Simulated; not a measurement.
Band offset of GaAs/Al0.5In0.5P (001) on GaAs by the potential line-up, from a (001) superlattice of 6 double layers of GaAs and 6 of Al0.5In0.5P (both in the zinc blende type), in-plane lattice that of GaAs; the cell holds Ga24As24In12Al12P24 (the alloy is one fixed pattern in a 16-atom cell, repeated, and so ordered). Offsets are the edge of Al0.5In0.5P less that of GaAs.

Levels used, each named beside its values: PBE (plane waves to 420 eV, PAW); HSE06 (plane waves to 420 eV, PAW). Geometries and values that name no level are of the first. Scalar-relativistic, without spin–orbit coupling; PBE gaps are too small against experiment. Its k-point mesh 4×4×1, Fermi–Dirac width 0.01 eV. HSE06 ran on meshes of its own (5×5×4, 2×2×3); its edges and gaps are taken over the mesh and over extra points off it, mostly where PBE has its edges.

```csv
quantity (eV),GaAs,Al0.5In0.5P
valence edge over the bulk's mean potential (HSE06),1.198,2.611
conduction edge over the same (HSE06),2.193,4.758
```

In the superlattice the mean electrostatic potential energy in Al0.5In0.5P lies -1.964 eV against that in GaAs (PBE).

Problem. Work out the offsets and the type of alignment.

Solution. Valence: 2.611 − (1.198) + (-1.964) = -0.55 eV. Conduction: 4.758 − (2.193) + (-1.964) = +0.60 eV. The junction is type I (straddling).
